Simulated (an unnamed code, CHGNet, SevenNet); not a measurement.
# Fluorite LaH2: lattice parameter a by level of theory

No measured value is used here.

```json
[
 {"level (code)": "CHGNet 0.3.0 (CHGNet)", "value (Å)": "5.645"},
 {"level (code)": "CHGNet-r²SCAN (CHGNet)", "value (Å)": "5.672"},
 {"level (code)": "SevenNet-0 (SevenNet)", "value (Å)": "5.649"},
 {"level (code)": "LDA (unnamed code)", "value (Å)": "5.558"},
 {"level (code)": "PBE-D3(BJ) (unnamed code)", "value (Å)": "5.601"},
 {"level (code)": "r²SCAN+rVV10 (unnamed code)", "value (Å)": "5.647"}
]
```

CHGNet 0.3.0, CHGNet-r²SCAN, SevenNet-0, LDA, PBE-D3(BJ), r²SCAN+rVV10: the relaxation could not lower the start's symmetry, so the cell can be a saddle point above a distorted one. Cutoffs differ between the levels. The unnamed code's density-functional and Hartree–Fock values are scalar-relativistic unless marked +SOC, with PAW data made under PBE.

Machine-learned potentials (CHGNet 0.3.0, CHGNet-r²SCAN, SevenNet-0) are trained on DFT data, which may include these solids.

The unnamed code is an electronic-structure program.
